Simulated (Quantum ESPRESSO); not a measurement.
Quantum ESPRESSO run on MgCd2 (P-6m2, 6 atoms in the cell): self-consistent single point.

Computed with PBEsol, GBRV 1.5 ultrasoft (PBESOL) pseudopotentials (plane waves; Quantum ESPRESSO).

The change in words: lattice scaled by 0.97; ecutwfc: 40 Ry → 24 Ry; ecutrho: 200 Ry → 120 Ry. Reference geometry:
```yaml
crystal:
  lattice:
    - [3.11546, 0.00000, 0.00000]
    - [-1.55773, 2.69807, 0.00000]
    - [0.00000, 0.00000, 15.93205]
  atoms:
    - { symbol: Mg, position: [0.00000, 0.00000, 0.16625] }
    - { symbol: Mg, position: [0.00000, 0.00000, 0.83375] }
    - { symbol: Cd, position: [0.00000, 0.00000, 0.50000] }
    - { symbol: Cd, position: [0.66667, 0.33333, 0.33083] }
    - { symbol: Cd, position: [0.66667, 0.33333, 0.66917] }
    - { symbol: Cd, position: [0.66667, 0.33333, 0.00000] }
```

Reference input (self-consistent single point, DFT, PBEsol, plane waves, GBRV 1.5 ultrasoft (PBESOL) pseudopotentials): ecutwfc = 40 Ry; ecutrho = 200 Ry; occupations = smearing; smearing = cold; degauss = 0.0073499 Ry; potentials = {Mg: mg_pbesol_v1.4.uspp.F.UPF, Cd: cd_pbesol_v1.uspp.F.UPF}; K_POINTS = automatic 10 10 2 0 0 0; conv_thr = 1e-10 Ry; mixing_beta = 0.7. This run's input differs from it in these lines:

```diff
@@ -10,8 +10,8 @@
  ibrav = 4
- A = 3.1154645181
- C = 15.9320490000
+ A = 3.0220006327
+ C = 15.4540880000
  nat = 6
  ntyp = 2
- ecutwfc = 40
- ecutrho = 200
+ ecutwfc = 24
+ ecutrho = 120
  occupations = 'smearing'
```

Output (repeated stretches shortened):

```
     Self-consistent Calculation

     iteration #  1     ecut=    24.00 Ry     beta= 0.70

---- Real-time Memory Report at c_bands before calling an iterative solver
           109 MiB given to the printing process from OS
            53 MiB allocation reported by mallinfo(arena+hblkhd)
------------------

     negative rho (up, down):  8.178E-02 0.000E+00

     total energy              =    -704.78093289 Ry
     estimated scf accuracy    <       4.33671955 Ry

     iteration #  2     ecut=    24.00 Ry     beta= 0.70

---- Real-time Memory Report at c_bands before calling an iterative solver
   [... lines left out ...]
           151 MiB given to the printing process from OS
            64 MiB allocation reported by mallinfo(arena+hblkhd)
------------------

     negative rho (up, down):  8.575E-02 0.000E+00

     total energy              =    -707.89816517 Ry
     estimated scf accuracy    <          1.6E-10 Ry

     iteration # 17     ecut=    24.00 Ry     beta= 0.70

---- Real-time Memory Report at c_bands before calling an iterative solver
           151 MiB given to the printing process from OS
            64 MiB allocation reported by mallinfo(arena+hblkhd)
------------------

     negative rho (up, down):  8.575E-02 0.000E+00
     End of self-consistent calculation

     the Fermi energy is    10.6157 ev

!    total energy              =    -707.89816517 Ry
     estimated scf accuracy    <          2.7E-11 Ry
     smearing contrib. (-TS)   =      -0.00000173 Ry
     internal energy E=F+TS    =    -707.89816344 Ry

     convergence has been achieved in  17 iterations

     negative rho (up, down):  8.575E-02 0.000E+00

     Forces acting on atoms (cartesian axes, Ry/au):

     atom    1 type  1   force =     0.00000000    0.00000000   -0.00366147
     atom    2 type  1   force =     0.00000000   -0.00000000    0.00366147
     atom    3 type  2   force =     0.00000000    0.00000000    0.00000000
     atom    4 type  2   force =     0.00000000    0.00000000   -0.00046478
     atom    5 type  2   force =     0.00000000    0.00000000    0.00046478
   [... lines left out ...]
     Total force =     0.005220     Total SCF correction =     0.000029
   [... lines left out ...]

     negative rho (up, down):  8.575E-02 0.000E+00
          total   stress  (Ry/bohr**3)                   (kbar)     P=     -326.63
  -0.00215036   0.00000000   0.00000000         -316.33        0.00        0.00
   0.00000000  -0.00215036   0.00000000            0.00     -316.33        0.00
   0.00000000   0.00000000  -0.00236045            0.00        0.00     -347.23

   JOB DONE.
```

The run converged in 17 iterations. Against the reference run the free energy rises by 650 meV/atom, the pressure goes from -2.79 to -32.66 GPa and the largest force goes from 0.054 to 0.094 eV/Å. These shifts mix compression with a basis that is too small at 24 Ry. Compression alone would raise the pressure; its fall is an artefact of the low cutoff (Pulay stress), and most of the energy rise also comes from the cutoff. Neither shows how the crystal responds to compression.

The starting cell comes from a database of computed structures (which also holds hypothetical and non-ambient phases and stackings), without a prior relaxation at this level. Its lattice was rescaled by a random factor within 2.5 % of one. For this run, on top of that: lattice scaled by 0.97.

Cost on one core of a shared machine: roughly 90 s.
